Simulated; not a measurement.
**BaTe: energy against volume**

BaTe (rock salt, Fm-3m, 44.070 Å³/atom at rest, cube axes along x, y and z) under an equal strain ε along all three axes. PBE in a plane-wave DFT program (PAW, default set), 420 eV, 8×8×8 Γ-centred mesh, Fermi-Dirac smearing 0.05 eV; ions are relaxed within the symmetry of each cell.

Here V stands for volume and E for E less E0.

| volume (Å³/atom) | E less E0 (meV/atom) | pressure (GPa) |
|---|---|---|
| 40.221 | ? | ? |
| 41.478 | 15.18 | 1.98 |
| 42.116 | 8.40 | 1.43 |
| 42.761 | 3.67 | 0.92 |
| 43.412 | 0.90 | 0.45 |
| 44.070 | 0.00 | 0.00 |
| 44.734 | 0.87 | -0.41 |
| 45.405 | 3.42 | -0.80 |
| 46.083 | 7.56 | -1.16 |
| 46.767 | 13.23 | -1.49 |

Fit E of the 9 rows that show it with the third-order Birch-Murnaghan form, a cubic in V^(-2/3). With u = V^(-2/3) - 0.0802, the rows have u = 0.0032555, 0.0024105, 0.0015777, 0.0007581, -0.0000498, -0.0008449, -0.0016287, -0.0024012, -0.0031616. Least squares gives E = 0.004 + 140.7·u + 1377976·u² + 3330156·u³. Residuals (row less fit): -0.001, 0.003, 0.001, -0.004, 0.000, 0.003, 0.004, -0.005, 0.002; standard error 0.004 (degrees of freedom: 5). Its minimum lies at u = -0.0000511, so V0 = (0.0801489)^(-3/2) = 44.07. There d²E/du² = 2755000, so B0 = (4/9) × 44.07^(-7/3) × 2755000 × 0.160218 = 28.6 GPa (the last factor turns the table's units into GPa).

Q: What does the fit predict for E at V = 40.221, and how far is the calculated value from it?

A: u = 0.0049853, so E = 0.004 + 140.7 × 0.0049853 + 1377976 × 0.0049853² + 3330156 × 0.0049853³ = 35.365 meV/atom. The calculation gives 35.35 meV/atom, 0.015 meV/atom below the prediction (0.0 % of the range of E in the table). The row lies outside the fitted rows, so this is an extrapolation. The fitted rows scatter only by rounding.

Other structures, which can take over under pressure, weren't tried. Rows are the converged runs of the series near zero and its far end; series whose fitted rows scatter by over a few per cent of the range, as at a crossing or softening among them, aren't shown in this form.
